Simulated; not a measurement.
**Mg2Ge, response to strain**

The reference is Mg2Ge in the anti-fluorite structure (space group Fm-3m, No. 225).

```
CELL_PARAMETERS angstrom
      0.00000     3.14325     3.14325
      3.14325     0.00000     3.14325
      3.14325     3.14325     0.00000
ATOMIC_POSITIONS crystal
  Mg 0.25000 0.25000 0.25000
  Mg 0.75000 0.75000 0.75000
  Ge 0.00000 0.00000 0.00000
```

Strains are applied to the cell and any free atomic positions relax.

Computed with LDA (PAW; 420 eV plane waves; no spin-orbit coupling).

```tsv
change	band gap	pressure	volume per atom
base	0.10 eV	0.0 GPa	20.70 Å³
isotropic strain −3.00 %	zero	6.2 GPa	18.90 Å³
isotropic strain −2.50 %	zero	5.0 GPa	19.19 Å³
isotropic strain −2.00 %	zero	3.9 GPa	19.49 Å³
isotropic strain −1.00 %	0.07 eV	1.80 GPa	20.09 Å³
isotropic strain +0.50 %	0.12 eV	___	21.02 Å³
isotropic strain +1.50 %	0.14 eV	-2.29 GPa	21.65 Å³
isotropic strain +2.00 %	0.16 eV	-2.95 GPa	21.97 Å³
isotropic strain +2.50 %	___	-3.56 GPa	22.30 Å³
isotropic strain +3.00 %	0.18 eV	-4.14 GPa	22.62 Å³
```

Q: Some entries are withheld; estimate them.

A: 
- isotropic strain +0.50 %, pressure: -0.82 GPa
- isotropic strain +2.50 %, band gap: 0.17 eV

Stability against distortions was not tested. All final runs are without spin polarisation. Gaps under 0.05 eV, about the width of the smearing, are given as zero. The zero or small gap of Mg2Ge can change with the level of theory.
